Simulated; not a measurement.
Base system: BaAlGeH (space group P3m1, No. 156; a = 4.3456 Å, c = 5.2669 Å).

Level of theory: DFT with r2SCAN, PAW potentials and a 500 eV plane-wave cutoff, no spin-orbit coupling.

For the base:

* **c/a ratio**: 1.212
* **Volume per atom**: 21.53 Å³

It is then changed as follows: Au takes the place of H on all its sites, then cell and atoms are relaxed.

What does the calculation give for the c/a ratio and volume per atom after the change?

The c/a ratio rises by 0.436, from 1.212 to 1.648; the volume per atom rises by 8.314 Å³ to 29.85 Å³.

No phonon test of stability was made. As relaxed here, BaAlAuGe is a hypothetical phase, not in the database extracts checked. BaAlAuGe changed shape or symmetry markedly on relaxing and may have left the parent's structure type.
